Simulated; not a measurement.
Base system: Ag in the fcc (Cu type) structure (space group Fm-3m, No. 225; a = 4.148 Å; relaxed with 0.1 eV smearing). Axes: x, y, z lie along the cube axes.

(Cell as relaxed with PBE.)

Levels (PAW): PBE (420 eV, no SOC); PBEsol (420 eV, spin-orbit coupling left out).

Each level relaxes its own structure.

```csv
base,PBE,PBEsol
volume per atom,17.85 Å³,16.65 Å³
lattice parameter a,4.148 Å,4.054 Å
band gap,zero,zero
```

One thing is altered: uniaxial strain ε_zz = +0.14 %, all other strain components held at zero; the atoms relax in the strained cell.

```csv
quantity,PBE,PBEsol
"stress (xx, yy, zz, yz, xz, xy; compression positive)","(-0.11, -0.11, -0.15, 0.00, 0.00, 0.00) GPa",(withheld)
```

**Question.** What stress does PBEsol give?

**Answer.** 
- stress (xx, yy, zz, yz, xz, xy; compression positive), PBEsol: (-0.15, -0.15, -0.20, 0.00, 0.00, 0.00) GPa

The same strain gives a larger tensile stress in PBEsol than in PBE: PBEsol, with the smaller lattice parameter, is the stiffer here. Neither level is exact; PBEsol is the comparison here, not a measurement.

Whether these cells are dynamically stable was not tested.
